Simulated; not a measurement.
Consider a 32-atom cell of (Al,In)As started in the zinc blende structure, site fractions Al 0.625, In 0.375, short-range order -0.02 in the first shell of the mixed sites (0 is random, a negative value favours unlike neighbours), space group P1 at the end. Its start:

```
CELL_PARAMETERS angstrom
     -5.90346     5.90300     5.90319
      5.90327    -5.90395     5.90394
      5.90409     5.90457    -5.90414
ATOMIC_POSITIONS crystal
  Al 0.99605 0.24561 0.74547
  Al 0.99605 0.49589 0.49208
  Al 0.00027 0.74620 0.25917
  Al 0.24967 0.00303 0.74929
  In 0.00092 0.00477 0.99720
  In 0.23857 0.23867 0.49155
  Al 0.24623 0.50339 0.25302
  In 0.49950 0.75842 0.74623
  In 0.25656 0.75325 0.00346
  Al 0.49976 0.99990 0.49940
  Al 0.50407 0.24950 0.24989
  In 0.75460 0.49286 0.74277
  In 0.50321 0.49979 0.01154
  Al 0.75100 0.75077 0.49967
  Al 0.74978 0.00046 0.25474
  Al 0.75303 0.25594 0.00351
  As 0.23302 0.48364 0.99880
  As 0.23148 0.74870 0.73384
  As 0.25255 0.98511 0.50049
  As 0.49994 0.23318 0.99887
  As 0.26738 0.26684 0.25104
  As 0.49965 0.49985 0.75052
  As 0.50115 0.75049 0.48270
  As 0.75128 0.01713 0.01753
  As 0.51512 0.01566 0.26668
  As 0.74884 0.23204 0.75027
  As 0.75061 0.50173 0.48318
  As 0.00004 0.75115 0.01764
  As 0.76572 0.76653 0.26585
  As 0.99962 0.99897 0.73354
  As 0.98518 0.25210 0.50089
  As 0.99917 0.49844 0.24917
```

The mixing enthalpy is taken against the end members in the zinc blende type, relaxed in the same cell and mesh.

Computed with PBE (plane waves to 420 eV, PAW). Scalar-relativistic, without spin–orbit coupling; PBE gaps are too small against experiment. Its k-point mesh 3×3×3, Fermi–Dirac width 0.01 eV.

```json
[
 {"end member": "AlAs", "weight": "0.625", "volume per atom (Å³)": "23.52", "PBE gap (eV)": "1.51"},
 {"end member": "InAs", "weight": "0.375", "volume per atom (Å³)": "29.65", "PBE gap (eV)": "0.00"}
]
```

Q: Predict the alloy's volume, bond lengths, mixing enthalpy and gap.

A: The volume per atom is 25.54 Å³. The Al–As bonds is 2.494 Å on average, from 2.462 to 2.527 (40), the As–In bonds is 2.653 Å on average, from 2.620 to 2.680 (24) and the mixing enthalpy per site of the mixed sublattice is 23 meV. The departure of the mean lattice parameter from Vegard's line comes out as -0.2 % and the PBE gap over the mesh and listed points off it comes out as 0.79 eV.
